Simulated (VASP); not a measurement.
# LiCl: band gap against strain

LiCl (rock salt, Fm-3m, 16.975 Å³/atom and stress up to 0.09 GPa in the relaxed cell, cube axes along x, y and z) under an equal strain ε along x and y, with z held. PBE in VASP (plane waves, PAW), 600 eV, 10×10×10 Γ-centred mesh, Gaussian smearing 0.05 eV; ions are relaxed, or left where forces stay under 0.02 eV/Å, within the symmetry of each cell. Gaps are the smallest on the run's k-mesh, which can miss an edge that lies off it, without spin-orbit coupling; in all rows the valence edge lies at Γ and the conduction edge at Γ.

Here s stands for strain and Eg for gap.

```csv
strain (%),gap (eV)
-3.00,?
-1.50,6.455
-1.00,6.404
-0.50,6.354
0.00,6.305
```

**Question.** Using a straight line, estimate the missing Eg at s = -3.00 from the other rows, showing the fit.

**Answer.** Means: s -0.75000, Eg 6.3795. About the means, the sum of products is -0.12500 and the sum of squares of s is 1.2500; the slope is their ratio. Least squares gives Eg = 6.3045 - 0.10000·s. Residuals (row less fit): 0.0005, -0.0005, -0.0005, 0.0005; standard error 0.0007 (degrees of freedom: 2). Over these rows the gap moves by -10.00 ± 0.06 eV per unit strain. At the withheld row, Eg = 6.3045 - 0.10000 × (-3.0) = 6.6045 eV. The calculation gives 6.616 eV, 0.0115 eV above the prediction (3.7 % of the range of Eg in the table). The row lies outside the fitted rows, so this is an extrapolation. From the scatter of the fitted rows alone, a prediction at this place has a standard error of 0.0016 eV, so the miss is 7.2 times that.

A polynomial of degree 2 through the 6 other runs of the series gives 6.616 there, so most of the miss is curvature that the fit leaves out. Rows are the converged runs of the series near zero and its far end, less any whose ions stayed unrelaxed beside relaxed ones; series whose fitted rows scatter by over a few per cent of the range, as at a crossing or softening among them, aren't shown in this form. Most that stay on the fit to the last digits aren't either.
